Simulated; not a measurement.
System: AlB2-type ZrB2. Method: r²SCAN (plane waves, PAW).

Settings: plane-wave cutoff 600 eV, 24×24×18 k mesh (along the axes of the cell as run), Fermi–Dirac smearing of 0.086 eV, scalar-relativistic PAW data made under PBE.

Computed at the level's own relaxed cell.

Elastic tensor (GPa, Voigt notation, ions relaxed):

```
  578.4    54.1   120.5     0.0     0.0     0.0
   54.1   578.4   120.5     0.0     0.0     0.0
  120.5   120.5   442.4     0.0     0.0     0.0
    0.0     0.0     0.0   257.1     0.0     0.0
    0.0     0.0     0.0     0.0   257.1     0.0
    0.0     0.0     0.0     0.0     0.0   262.1
```

Q: Work out the Voigt, Reuss and Hill averages of the bulk and shear moduli, Young's modulus and Poisson's ratio from the printed constants.

A: K_V = [C11 + C22 + C33 + 2(C12 + C13 + C23)]/9 = [1599.2 + 2 × 295.1]/9 = 243.3 GPa. G_V = [1599.2 − 295.1 + 3 × 776.3]/15 = 242.2 GPa. From the compliances S = C⁻¹, K_R = 242.2 and G_R = 235.5 GPa. Hill means: K = 242.8, G = 238.8 GPa. E = 9KG/(3K + G) = 540 GPa, ν = (3K − 2G)/(6K + 2G) = 0.13, K/G = 1.02.

Measured, for comparison: elastic constant C11 568 GPa, elastic constant C12 57 GPa, elastic constant C33 441 GPa (room temperature, not corrected to a static lattice; as tabulated in Zhang et al. (2020), arXiv:1911.03307). Computed less measured: elastic constant C11 +1.8 %, elastic constant C12 -5 %, elastic constant C33 +0.3 %. A static lattice is as a rule a little smaller and stiffer than an uncorrected measurement, which can account for part of this in the elastic constant C11, elastic constant C33.

Static lattice: no zero-point or thermal effects.

The program is a code for electronic structure.
